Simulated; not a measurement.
# KMgF3: isotropic strain −1.20 %

Consider KMgF$_{3}$ in the cubic perovskite structure (space group Pm-3m, No. 221; a = 4.054 Å).

Modification: every lattice vector is shortened by 1.20 %, atoms relaxed at fixed cell.

Method: PBE (PAW, spin-orbit coupling left out). Γ-centred 8×8×8 mesh, Fermi–Dirac width 0.05 eV.

| quantity | base | changed | shift |
|---|---|---|---|
| volume per atom | 13.33 Å³ | 12.85 Å³ | -0.474 Å³ |
| space group | Pm-3m (No. 221) | Pm-3m (No. 221) | – |
| energy relative to the base (free energy F) | 0 meV/atom | +3.7 meV/atom | +3.7 meV/atom |
| pressure | 0.01 GPa | 2.61 GPa | +2.60 GPa |
| band gap | 6.96 eV | 7.22 eV | +0.26 eV |
| gap character | indirect, R → Γ | indirect, close to R on the line R–M → Γ | – |
| smallest direct gap | 7.28 eV | 7.54 eV | +0.265 eV |
| mean gap deformation potential ΔEg/Δln V | – | -7.3 eV | – |
| electron mass | 0.52 mₑ (at Γ) | 0.52 mₑ (at Γ) | – |

Effective masses come from finite differences of ±0.01 Å⁻¹. Gaps are read on the SCF mesh and a high-symmetry path. Whether these cells are dynamically stable was not tested.
